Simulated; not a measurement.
Base system: ZnO in the wurtzite structure (space group P6_3mc, No. 186; a = 3.2796 Å, c = 5.2933 Å). Axes: x lies along a and z along c of the hexagonal cell.

The values are results of Kohn–Sham DFT with the PBE functional, run with PAW and 420 eV plane waves, no spin-orbit coupling, not measurements.

Strains are applied to the cell and any free atomic positions relax; under stress the whole cell relaxes.

One change was made to it. Results:

The valence-band top at Γ (three highest levels, from the VBM) becomes 0.00, 0.00, -0.09 eV (base: 0.00, 0.00, -0.08 eV); the band gap grows by 0.044 eV, from 0.74 eV to 0.79 eV.

Q: Name the change that was made.
(A) isotropic strain −1.02 %
(B) uniaxial stress, 8 GPa tension along x
(C) isotropic strain −0.28 %
(D) tensor shear ε_xz = +1.96 %

A: A, isotropic strain −1.02 %. For comparison, the valence-band top at Γ in the other runs: tensor shear ε_xz = +1.96 % gives 0.00, -0.02, -0.13 eV; isotropic strain −0.28 % gives 0.00, 0.00, -0.08 eV; uniaxial stress, 8 GPa tension along x gives 0.00, -0.12, -0.22 eV.

Stability under load was not tested beyond the relaxation.
